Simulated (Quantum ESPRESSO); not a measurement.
Sensitivity of a calculation on the (001) slab of Ti3Al (cut from a parent of space group no. 194; 16 atoms in the cell) to its settings

```
CELL_PARAMETERS angstrom
      5.64252     0.00000     0.00000
     -2.82126     4.88656     0.00000
      0.00000     0.00000    20.94590
ATOMIC_POSITIONS crystal
  Ti 0.82990 0.65980 0.33419
  Ti 0.17010 0.34020 0.44473
  Ti 0.17010 0.82990 0.44473
  Ti 0.82990 0.17010 0.33419
  Ti 0.34020 0.17010 0.33419
  Ti 0.65980 0.82990 0.44473
  Ti 0.82990 0.65980 0.55527
  Ti 0.17010 0.34020 0.66581
  Ti 0.17010 0.82990 0.66581
  Ti 0.82990 0.17010 0.55527
  Ti 0.34020 0.17010 0.55527
  Ti 0.65980 0.82990 0.66581
  Al 0.33333 0.66667 0.33419
  Al 0.66667 0.33333 0.44473
  Al 0.33333 0.66667 0.55527
  Al 0.66667 0.33333 0.66581
```

Base run A: PBE, PseudoDojo standard norm-conserving (PBE) pseudopotentials in Quantum ESPRESSO 7.5, self-consistent single point.

Its settings: ecutwfc = 85 Ry; occupations = smearing; smearing = fermi-dirac; degauss = 0.0099958 Ry; mixing_mode = local-TF; potentials = {Ti: Ti.upf, Al: Al.upf}; K_POINTS = automatic 4 4 1 0 0 0; conv_thr = 1e-10 Ry; mixing_beta = 0.5.

The starting cell comes from a database of computed structures (which also holds hypothetical and non-ambient phases and stackings), without a prior relaxation at this level. The slab is cut from that crystal, and its faces are unrelaxed. Its lattice was rescaled in the plane by a random factor within 2.5 % of one. Spin polarisation is off.

ΔF is the free energy per atom less that of run A. 

Run A gave: largest force (eV/Å) 0.402; k-points 4.

Runs:
- B: degauss: 0.0099958 Ry → 0.058799 Ry
- C: vacuum of 18 angstrom (first run: 14 Å)
- D: smearing: fermi-dirac → gaussian; degauss: 0.0099958 Ry → 0.0073499 Ry
- E: degauss: 0.0099958 Ry → 0.002205 Ry; K_POINTS: automatic 4 4 1 0 0 0 → automatic 5 5 1 0 0 0
- F: mixing_beta: 0.5 → 0.3

Q: What does run D change against A?

A: The free energy rises by 44.3 meV/atom and the largest force hardly changes (0.402 to 0.411 eV/Å).

Q: What does run B change against A?

A: The free energy drops by 1.19 eV/atom and the largest force goes from 0.402 to 0.574 eV/Å.

Q: What does run E change against A?

A: The free energy goes up by 45.0 meV/atom and the largest force goes from 0.402 to 0.424 eV/Å.

```json
[
 {"run": "A", "ΔF (meV/atom)": "0.00", "largest force (eV/Å)": "0.402", "k-points": "4"},
 {"run": "B", "ΔF (meV/atom)": "-1187.7", "largest force (eV/Å)": "0.574", "k-points": "4"},
 {"run": "C", "ΔF (meV/atom)": "0.00", "largest force (eV/Å)": "0.402", "k-points": "4"},
 {"run": "D", "ΔF (meV/atom)": "44.3", "largest force (eV/Å)": "0.411", "k-points": "4"},
 {"run": "E", "ΔF (meV/atom)": "45.0", "largest force (eV/Å)": "0.424", "k-points": "5"},
 {"run": "F", "ΔF (meV/atom)": "0.00", "largest force (eV/Å)": "0.402", "k-points": "4"}
]
```
